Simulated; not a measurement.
Time series of an NVE run of W (bcc), cell W54, begun in the crystal structure, held near 10 GPa [in the run: it stayed crystalline; density 19.42 g/cm³]. Method: PBE (plane waves, PAW) at a single k-point, which leaves a false shear stress of about 3.9 GPa in the cubic cell. Free energies are counted from the first row's. On the run's last frame a denser k-mesh moved the forces by 0.080 eV/Å rms, the static pressure by -0.38 GPa and the free energy by 3 meV/atom, which is about how far such values are converged.

```tsv
t (fs)	F − F0 (eV)	E_kin (eV)	P (GPa)
0.0	0.000	1.715	10.36
96.0	-0.031	1.746	10.37
192.0	-0.481	2.194	10.18
288.0	-0.736	2.449	10.07
384.0	-0.691	2.404	10.12
480.0	-0.247	1.961	10.32
576.0	-0.272	1.986	10.29
672.0	-0.417	2.130	10.22
768.0	-0.519	2.233	10.21
864.0	-0.286	2.000	10.29
960.0	-0.191	1.905	10.35
1056.0	-0.496	2.209	10.25
1152.0	-0.366	2.079	10.23
1248.0	-0.369	2.083	10.22
1344.0	-0.325	2.039	10.21
1440.0	-0.418	2.130	10.14
1536.0	-0.362	2.075	10.20
1632.0	-0.416	2.130	10.22
1728.0	-0.635	2.347	10.14
1824.0	-0.594	2.306	10.16
1920.0	-0.538	2.251	10.23
2016.0	-0.232	1.946	10.32
2112.0	-0.349	2.062	10.25
2208.0	-0.485	2.198	10.22
2304.0	-0.462	2.175	10.21
2400.0	-0.675	2.387	10.11
2496.0	-0.473	2.186	10.20
2592.0	-0.233	1.947	10.31
2688.0	-0.061	1.775	10.36
2784.0	-0.213	1.926	10.29
2880.0	-0.217	1.930	10.26
2976.0	-0.217	1.931	10.27
3072.0	-0.477	2.190	10.23
3168.0	-0.404	2.117	10.22
3264.0	-0.590	2.301	10.11
3360.0	-0.683	2.394	10.08
3456.0	-0.631	2.343	10.12
3552.0	-0.351	2.064	10.26
3648.0	-0.358	2.071	10.27
3744.0	-0.633	2.344	10.16
3840.0	-0.550	2.262	10.19
3936.0	-0.499	2.212	10.19
4032.0	-0.205	1.918	10.28
4128.0	-0.096	1.809	10.31
4224.0	-0.339	2.052	10.23
4320.0	-0.401	2.114	10.20
4416.0	-0.509	2.221	10.14
4512.0	-0.376	2.089	10.21
4608.0	-0.391	2.104	10.25
4704.0	-0.333	2.046	10.26
4800.0	-0.379	2.091	10.26
4896.0	-0.406	2.118	10.27
4992.0	-0.292	2.005	10.27
5088.0	-0.504	2.216	10.23
5184.0	-0.441	2.153	10.23
5280.0	-0.448	2.160	10.14
5376.0	-0.597	2.308	10.06
5472.0	-0.318	2.030	10.20
5568.0	-0.081	1.795	10.33
5664.0	-0.152	1.865	10.30
5760.0	-0.494	2.206	10.21
5856.0	-0.599	2.309	10.15
5952.0	-0.629	2.340	10.16
6048.0	-0.528	2.239	10.21
6144.0	-0.521	2.233	10.19
6240.0	-0.617	2.329	10.18
6336.0	-0.489	2.200	10.20
```

Task: Estimate the mean temperature and pressure of the run and judge its energy conservation.

Result: With 3N − 3 = 159 degrees of freedom, T = 2⟨E_kin⟩/((3N − 3)k_B) = 309 K over all steps; mean pressure 10.22 GPa; F + E_kin drifts by 0.00 meV/atom per ps, negligible against the kinetic energy of 39 meV/atom.
